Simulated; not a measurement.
Electronic density of states of amorphous Ta₁₆O₃₉, density 7.29 g/cm³, on a 2×2×2 Γ-centred mesh with a Gaussian width of 0.1 eV; energies count from the Fermi level, whose place inside the gap is arbitrary. Cell and mesh are small, so fine structure isn't converged. Calculation: PBE, scalar-relativistic without spin-orbit coupling (plane waves to 420 eV, PAW). Sampling: a 2×2×2 Γ-centred mesh; Fermi-Dirac width 0.02 eV; no spin polarisation. The usual formal charges leave 2 electrons over, so the level spacing at the Fermi energy parts defect or band states and needn't be the band gap. The spacing is well above the smearing width but not far above the bands' dispersion over the mesh, so it is a value of this cell and mesh.

It comes from a melt-quench run on a machine-learned potential (CHGNet), relaxed afterwards by DFT. O atoms were pushed apart under 1.9 Å during the dynamics, to hinder bonds among them. The hot cell started wider than the set density and was brought back towards it in steps. It is the lowest in DFT energy of 2 quenches. It is a model cell: composition and starting density were chosen by hand, and all elements were melted together. No dispersion term was used. Its density started from a set value of 7.29 and ended at 7.29 g/cm³. Cooling (nominally 380 K/ps over its main leg) ran many orders faster than in experiment, which tends to leave more defects and strain. Values belong to this one cell and scatter from quench to quench. The volume was held where the preparation left it and the shape relaxed, at a PBE pressure of 2.6 GPa. Stress components on the final sampling reach 2.7 GPa. On a 2×2×2 Γ-centred mesh force components of up to 0.38 eV/Å stay, since the relaxation ran on the zone centre alone.

(E - EF (eV), states/(eV atom)): (-12.00, 0.00); (-11.90, 0.00); (-11.80, 0.00); (-11.70, 0.00); (-11.60, 0.00); (-11.50, 0.00); (-11.40, 0.00); (-11.30, 0.00); (-11.20, 0.00); (-11.10, 0.00); (-11.00, 0.00); (-10.90, 0.00); (-10.80, 0.00); (-10.70, 0.00); (-10.60, 0.00); (-10.50, 0.00); (-10.40, 0.00); (-10.30, 0.00); (-10.20, 0.00); (-10.10, 0.00); (-10.00, 0.00); (-9.90, 0.00); (-9.80, 0.00); (-9.70, 0.00); (-9.60, 0.00); (-9.50, 0.00); (-9.40, 0.00); (-9.30, 0.00); (-9.20, 0.00); (-9.10, 0.00); (-9.00, 0.00); (-8.90, 0.02); (-8.80, 0.13); (-8.70, 0.33); (-8.60, 0.51); (-8.50, 0.60); (-8.40, 0.57); (-8.30, 0.63); (-8.20, 0.75); (-8.10, 0.73); (-8.00, 0.62); (-7.90, 0.69); (-7.80, 0.80); (-7.70, 0.78); (-7.60, 0.84); (-7.50, 0.87); (-7.40, 0.83); (-7.30, 0.78); (-7.20, 0.70); (-7.10, 0.77); (-7.00, 0.81); (-6.90, 0.73); (-6.80, 0.69); (-6.70, 0.67); (-6.60, 0.70); (-6.50, 0.74); (-6.40, 0.72); (-6.30, 0.71); (-6.20, 0.75); (-6.10, 0.80); (-6.00, 0.76); (-5.90, 0.76); (-5.80, 0.76); (-5.70, 0.75); (-5.60, 0.79); (-5.50, 0.82); (-5.40, 0.86); (-5.30, 0.85); (-5.20, 0.81); (-5.10, 0.82); (-5.00, 0.86); (-4.90, 0.83); (-4.80, 0.80); (-4.70, 0.82); (-4.60, 0.88); (-4.50, 0.95); (-4.40, 0.97); (-4.30, 0.99); (-4.20, 1.06); (-4.10, 1.08); (-4.00, 1.10); (-3.90, 1.02); (-3.80, 1.00); (-3.70, 0.92); (-3.60, 0.81); (-3.50, 0.66); (-3.40, 0.41); (-3.30, 0.11); (-3.20, 0.01); (-3.10, 0.00); (-3.00, 0.00); (-2.90, 0.00); (-2.80, 0.00); (-2.70, 0.00); (-2.60, 0.00); (-2.50, 0.00); (-2.40, 0.00); (-2.30, 0.00); (-2.20, 0.00); (-2.10, 0.00); (-2.00, 0.00); (-1.90, 0.00); (-1.80, 0.00); (-1.70, 0.00); (-1.60, 0.00); (-1.50, 0.00); (-1.40, 0.00); (-1.30, 0.00); (-1.20, 0.00); (-1.10, 0.00); (-1.00, 0.00); (-0.90, 0.00); (-0.80, 0.00); (-0.70, 0.00); (-0.60, 0.00); (-0.50, 0.00); (-0.40, 0.00); (-0.30, 0.06); (-0.20, 0.17); (-0.10, 0.12); (0.00, 0.04); (0.10, 0.11); (0.20, 0.23); (0.30, 0.35); (0.40, 0.46); (0.50, 0.45); (0.60, 0.48); (0.70, 0.56); (0.80, 0.61); (0.90, 0.60); (1.00, 0.53); (1.10, 0.49); (1.20, 0.51); (1.30, 0.57); (1.40, 0.57); (1.50, 0.52); (1.60, 0.60); (1.70, 0.56); (1.80, 0.53); (1.90, 0.64); (2.00, 0.61); (2.10, 0.59); (2.20, 0.65)

The level spacing at the Fermi energy on this mesh is 0.24 eV; the broadening fills part of it in the curve.
